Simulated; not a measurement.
# Response to strain in HfC

Start from HfC in the rock salt structure (space group Fm-3m, No. 225; a = 4.6513 Å; relaxed with 0.1 eV smearing). Axes: x, y, z lie along the cube axes.

Strains are applied to the cell and any free atomic positions relax; under biaxial strain the out-of-plane vector relaxes too.

Method: Kohn–Sham DFT with the PBE functional, run with PAW and 420 eV plane waves, spin-orbit coupling left out.

Candidates:
(a) biaxial strain +1.50 %, plane normal [001], relaxed out of plane
(b) biaxial strain +1.00 %, plane normal [001], relaxed out of plane
(c) biaxial strain +0.50 %, plane normal [001], relaxed out of plane
(d) biaxial strain −3.00 %, plane normal [001], relaxed out of plane
(e) biaxial strain −2.00 %, plane normal [001], relaxed out of plane

Notes on the quantities. energy relative to the base: free energy F.

Problem. Order them by energy relative to the base, highest first.

Solution. (d) biaxial strain −3.00 %, plane normal [001], relaxed out of plane (+44 meV/atom), (e) biaxial strain −2.00 %, plane normal [001], relaxed out of plane (+19 meV/atom), (a) biaxial strain +1.50 %, plane normal [001], relaxed out of plane (+9.4 meV/atom), (b) biaxial strain +1.00 %, plane normal [001], relaxed out of plane (+4.2 meV/atom), (c) biaxial strain +0.50 %, plane normal [001], relaxed out of plane (+1.1 meV/atom)

Whether these cells are dynamically stable was not tested. All final runs are without spin polarisation.
